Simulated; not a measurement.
Take Ca in the fcc (Cu type) structure (space group Fm-3m, No. 225; a = 5.527 Å; relaxed with 0.1 eV smearing) as the base. Axes: x, y, z lie along the cube axes.

The values are results of Kohn–Sham DFT with the PBE functional, run with PAW and 420 eV plane waves, spin-orbit coupling left out, not measurements.

Before the change:

The shortest interatomic distance comes out as 3.908 Å and the pressure is 0.0 GPa. The band gap is zero.

Now apply this change: tensor shear ε_xy = +1.14 % (engineering shear γ = 0.0228); the atoms relax in the strained cell.

Problem. What does the calculation give for the shortest interatomic distance after the change?

Solution. The shortest interatomic distance shrinks by 0.045 Å (3.908 Å → 3.863 Å).

Problem. How does this affect the energy relative to the base?

Solution. The energy increases by 1.1 meV/atom.

Problem. What happens to the pressure?

Solution. The pressure (mean of the normal stresses, compression positive) stays 0.0 GPa.

Problem. Predict the new band gap.

Solution. The band gap remains zero.

No phonon test of stability was made.
